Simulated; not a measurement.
```xyz
192
Lattice="26.797 0.000 0.000 12.840 18.949 -0.967 0.000 0.000 7.736" Properties=species:S:1:pos:R:3 pbc="T T T"
Si     3.382     0.147     1.969
Si     3.397     2.496     2.015
Si     5.617     3.307     1.975
Si     5.613     5.671     1.963
Si     0.025     0.160     0.109
Si    26.830     2.505     0.159
Si     2.275     3.251     0.093
Si    29.075     5.593     0.113
Si     4.481     6.438     0.026
Si    31.231     8.802    -0.049
Si    27.955     6.339     2.061
Si    27.934     8.676     2.048
Si     3.382     0.147     5.837
Si     3.397     2.496     5.883
Si     5.617     3.307     5.843
Si     5.613     5.671     5.831
Si     0.025     0.160     3.977
Si    26.830     2.505     4.027
Si     2.275     3.251     3.961
Si    29.075     5.593     3.981
Si     4.481     6.438     3.894
Si    31.231     8.802     3.819
Si    27.955     6.339     5.928
Si    27.934     8.676     5.916
Si    10.049     0.135     1.973
Si    10.076     2.514     2.001
Si    12.314     3.297     2.093
Si    12.332     5.687     2.070
Si     6.705     0.150     0.006
Si     6.732     2.522     0.040
Si     8.968     3.320     0.060
Si     8.977     5.700     0.044
Si    11.218     6.509     0.109
Si    11.216     8.903     0.060
Si     7.840     6.473     1.964
Si     7.797     8.841     1.888
Si    10.049     0.135     5.841
Si    10.076     2.514     5.869
Si    12.314     3.297     5.961
Si    12.332     5.687     5.938
Si     6.705     0.150     3.874
Si     6.732     2.522     3.907
Si     8.968     3.320     3.928
Si     8.977     5.700     3.912
Si    11.218     6.509     3.977
Si    11.216     8.903     3.928
Si     7.840     6.473     5.832
Si     7.797     8.841     5.756
Si    10.030     9.644     1.939
Si     9.769    11.978     1.610
Si    11.774    13.000     1.141
Si    11.766    15.299     1.172
Si     6.647     9.616    -0.073
Si    33.245    11.969    -0.305
Si     8.641    12.780    -0.352
Si    35.277    15.142    -0.571
Si    10.643    16.043    -0.744
Si    37.419    18.380    -0.757
Si    34.143    15.917     1.353
Si    34.095    18.281     1.277
Si    10.030     9.644     5.807
Si     9.769    11.978     5.478
Si    11.774    13.000     5.009
Si    11.766    15.299     5.039
Si     6.647     9.616     3.795
Si    33.245    11.969     3.562
Si     8.641    12.780     3.516
Si    35.277    15.142     3.297
Si    10.643    16.043     3.124
Si    37.419    18.380     3.111
Si    34.143    15.917     5.221
Si    34.095    18.281     5.145
Si    16.759     0.070     2.227
Si    16.768     2.450     2.210
Si    19.004     3.248     2.231
Si    19.032     5.620     2.265
Si    13.404     0.084     0.201
Si    13.422     2.473     0.178
Si    15.660     3.257     0.270
Si    15.687     5.635     0.298
Si    17.928     6.416     0.337
Si    17.977     8.784     0.418
Si    14.581     6.445     2.229
Si    14.618     8.820     2.303
Si    16.759     0.070     6.095
Si    16.768     2.450     6.078
Si    19.004     3.248     6.099
Si    19.032     5.620     6.133
Si    13.404     0.084     4.069
Si    13.422     2.473     4.046
Si    15.660     3.257     4.137
Si    15.687     5.635     4.165
Si    17.928     6.416     4.205
Si    17.977     8.784     4.285
Si    14.581     6.445     6.097
Si    14.618     8.820     6.171
Si    16.881     9.593     2.364
Si    17.098    11.959     2.602
Si    18.196    12.765     0.684
Si    18.361    15.134     0.888
Si    13.492     9.618     0.372
Si    13.777    11.967     0.682
Si    14.905    12.774    -1.226
Si    15.037    15.148    -0.990
Si    17.270    15.933    -1.025
Si    17.314    18.296    -0.946
Si    13.989    16.001     0.978
Si    13.989    18.346     1.054
Si    16.881     9.593     6.232
Si    17.098    11.959     6.470
Si    18.196    12.765     4.552
Si    18.361    15.134     4.756
Si    13.492     9.618     4.240
Si    13.777    11.967     4.550
Si    14.905    12.774     2.642
Si    15.037    15.148     2.878
Si    17.270    15.933     2.843
Si    17.314    18.296     2.921
Si    13.989    16.001     4.846
Si    13.989    18.346     4.922
Si    23.458     0.177     2.158
Si    23.461     2.519     2.177
Si    25.703     3.265     2.112
Si    25.711     5.610     2.162
Si    20.123     0.099     0.308
Si    20.119     2.463     0.295
Si    22.339     3.274     0.256
Si    22.354     5.623     0.302
Si    24.588     6.373     0.250
Si    24.587     8.717     0.326
Si    21.262     6.422     2.250
Si    21.306     8.786     2.329
Si    23.458     0.177     6.026
Si    23.461     2.519     6.045
Si    25.703     3.265     5.980
Si    25.711     5.610     6.029
Si    20.123     0.099     4.175
Si    20.119     2.463     4.163
Si    22.339     3.274     4.124
Si    22.354     5.623     4.170
Si    24.588     6.373     4.118
Si    24.587     8.717     4.194
Si    21.262     6.422     6.118
Si    21.306     8.786     6.196
Si    23.539     9.571     2.294
Si    23.671    11.945     2.530
Si    24.799    12.752     0.622
Si    25.085    15.100     0.932
Si    20.215     9.585     0.416
Si    20.381    11.954     0.620
Si    21.479    12.760    -1.298
Si    21.695    15.126    -1.060
Si    23.959    15.899    -0.999
Si    23.996    18.274    -0.925
Si    20.600    15.934     0.886
Si    20.648    18.302     0.967
Si    23.539     9.571     6.162
Si    23.671    11.945     6.398
Si    24.799    12.752     4.490
Si    25.085    15.100     4.800
Si    20.215     9.585     4.284
Si    20.381    11.954     4.488
Si    21.479    12.760     2.570
Si    21.695    15.126     2.808
Si    23.959    15.899     2.869
Si    23.996    18.274     2.943
Si    20.600    15.934     4.754
Si    20.648    18.302     4.834
Si    30.097     9.577     1.875
Si    29.935    11.938     1.656
Si    32.128    12.750     1.609
Si    31.929    15.103     1.377
Si    26.811     9.420     0.132
Si    26.803    11.719     0.163
Si    28.807    12.741    -0.306
Si    28.547    15.074    -0.635
Si    30.780    15.877    -0.584
Si    30.736    18.245    -0.660
Si    27.360    15.815     1.244
Si    27.359    18.210     1.195
Si    30.097     9.577     5.743
Si    29.935    11.938     5.524
Si    32.128    12.750     5.477
Si    31.929    15.103     5.245
Si    26.811     9.420     4.000
Si    26.803    11.719     4.031
Si    28.807    12.741     3.562
Si    28.547    15.074     3.233
Si    30.780    15.877     3.284
Si    30.736    18.245     3.208
Si    27.360    15.815     5.112
Si    27.359    18.210     5.063
```

Relaxed with PBE.

Problem. Which line defects does this cell hold, and where do they run?

Solution. Si (diamond structure), 30 degree partial dipole on the glide set: two lines along the third cell vector, Burgers vector (1.12, 0.00, 1.93) Å and its opposite, glide plane {111}, near (x, y) = (28, 14) Å and (12, 11) Å.
